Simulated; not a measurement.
System: Cu vacancy in Cu3Au (Pm-3m) (neutral cell). All values below come from PBE, PAW (plane waves to 420 eV).

Settings: 32 host sites, the relaxed PBE lattice, a 2×2×2 k-point mesh shifted by half a step, smearing 0.10 eV, spin-restricted, no image-charge correction. Energies are static. Spin-orbit coupling is left out. Forms of the defect that were not tried may lie lower.

Barriers: single points on a 4×4×4 k-point mesh shifted by half a step at the bands' geometries (they differ from the bands' own by up to 0.27 eV, and are uncertain by about as much).

The step: a nearby Cu atom hops onto the vacant site. Atoms about the jump, Cartesian Å from the middle of the jump, before and after:

```
atom     x0     y0     z0     x1     y1     z1
----  -----  -----  -----  -----  -----  -----
Cu1   -0.96   0.96   0.00   0.96  -0.96   0.00
Cu2   -0.96  -0.94  -1.91  -0.95  -0.96  -1.91
Cu3   -0.96  -0.94   1.91  -0.95  -0.96   1.91
Cu4   -0.96  -2.85   0.00  -0.95  -2.84   0.00
Cu5   -2.84  -0.94   0.00  -2.85  -0.96   0.00
Au6    0.94   0.89  -1.83   0.89   0.94  -1.83
Au7    0.94   0.89   1.83   0.89   0.95   1.83
Au8   -2.84   0.95   1.89  -2.78   0.95   1.83
Au9    0.94  -2.78   1.83   0.94  -2.84   1.89
Au10  -2.84   0.95  -1.89  -2.78   0.95  -1.83
Au11   0.94  -2.78  -1.83   0.94  -2.84  -1.89
Cu12   2.85   0.97   0.00   2.83   0.94   0.00
Cu13   0.94   2.84   0.00   0.97   2.85   0.00
Cu14  -0.92   2.84   1.90  -0.95   2.85   1.90
Cu15  -0.92   2.84  -1.90  -0.95   2.85  -1.91
Cu16   2.85  -0.94  -1.91   2.83  -0.92  -1.90
Cu17   2.85  -0.94   1.91   2.83  -0.92   1.90
Au18  -2.84  -2.84   1.89  -2.84  -2.84   1.89
Au19  -2.84  -2.84  -1.89  -2.84  -2.84  -1.89
```

**Question.** Give the saddle-point geometry and the barrier.

**Answer.** 
```
atom      x      y      z
----  -----  -----  -----
Cu1   -0.37  -0.37  -0.01
Cu2   -0.97  -0.97  -2.33
Cu3   -0.97  -0.97   2.31
Cu4   -0.98  -2.84  -0.01
Cu5   -2.84  -0.98  -0.01
Au6    0.92   0.92  -1.84
Au7    0.92   0.92   1.82
Au8   -2.73   0.94   1.79
Au9    0.94  -2.73   1.79
Au10  -2.73   0.94  -1.81
Au11   0.94  -2.73  -1.81
Cu12   2.86   0.98  -0.01
Cu13   0.98   2.86  -0.01
Cu14  -0.90   2.86   1.83
Cu15  -0.90   2.86  -1.84
Cu16   2.86  -0.90  -1.84
Cu17   2.86  -0.90   1.83
Au18  -2.84  -2.84   1.90
Au19  -2.84  -2.84  -1.92
```
It lies 0.69 eV above the start and 0.69 eV above the end. The program found a first-order saddle point.
